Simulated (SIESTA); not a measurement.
Band structure of Pt3Ti (P1, 4 atoms in the cell).

```
Pt3Ti
1.0
    3.92000     0.00000     0.00000
    0.00000     3.92000     0.00000
    0.00000     0.00000     3.92000
Ti Pt
1 3
Direct
  0.99722   0.00191   0.00007
  0.00121   0.50676   0.50575
  0.49290   0.99605   0.48934
  0.50867   0.49528   0.00484
```

Method: GGA PBE, numerical atomic orbitals DZP, PseudoDojo PBE standard norm-conserving potentials (rewritten from UPF to PSML) in SIESTA.

Settings: XC.functional = GGA; XC.authors = PBE; potentials = PseudoDojo PBE standard; PAO.BasisSize = DZP; PAO.EnergyShift = 0.01 Ry; MeshCutoff = 300 Ry; kgrid.MonkhorstPack = 7 7 7; OccupationFunction = MP; OccupationMPOrder = 0; ElectronicTemperature = 272 meV; MaxSCFIterations = 150; SCF.Mixer.Method = Broyden; SCF.Mixer.Weight = 0.1; SCF.Mixer.History = 6.

The starting cell has typed, rounded lattice constants, without a prior relaxation at this level. Its atoms were displaced at random from the sites of space group no. 221. Spin-orbit coupling is off. Spin polarisation is off. Values carry the incompleteness of an atom-centred basis.

Levels in eV from the Fermi level, bands 30 to 35:
```csv
point,30,31,32,33,34,35
Γ,-0.01,0.02,0.02,1.35,1.41,1.81
X,-2.54,-2.36,-1.33,-0.15,-0.12,0.04
M,-3.00,-2.38,-2.17,-2.16,0.27,0.28
R,-0.59,-0.56,-0.55,-0.45,-0.44,-0.36
```

Bands cross the Fermi level along this path, so the cell is metallic at this level.

Higher empty bands are left out: an atom-centred basis made for the valence describes them poorly.
